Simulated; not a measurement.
# Effect of holes 3.0×10^21 cm⁻³ on NaCl

The parent structure is NaCl in the rock salt structure (space group Fm-3m, No. 225; a = 5.602 Å).

It is then changed as follows: hole doping at 3.0×10^21 cm⁻³ (0.132 per cell), with a uniform compensating background at fixed cell and a 300 K Fermi–Dirac width.

Computed with PBEsol, no spin-orbit coupling. Settings: 23×23×23 k-points, 0.0259 eV Fermi–Dirac smearing.

```tsv
quantity	base	changed	shift
gap between the host's bands	5.01 eV	5.23 eV	+0.22 eV
gap character	direct at Γ	direct at Γ	–
Fermi level relative to the doped band's edge (positive inside the band; to 0.05 eV)	–	+0.10 eV	–
```

Charged cell with a jellium background: band edges are those of the host's band count, energies are not comparable with the neutral cell, and many-body gap narrowing is missing. The run is not spin-polarised and keeps the ideal two-atom cell, so the holes stay spread over all chlorines; in real NaCl, holes self-trap on pairs of chlorines (V_K centres), so this metallic state is hypothetical. Whether these cells are dynamically stable was not tested.
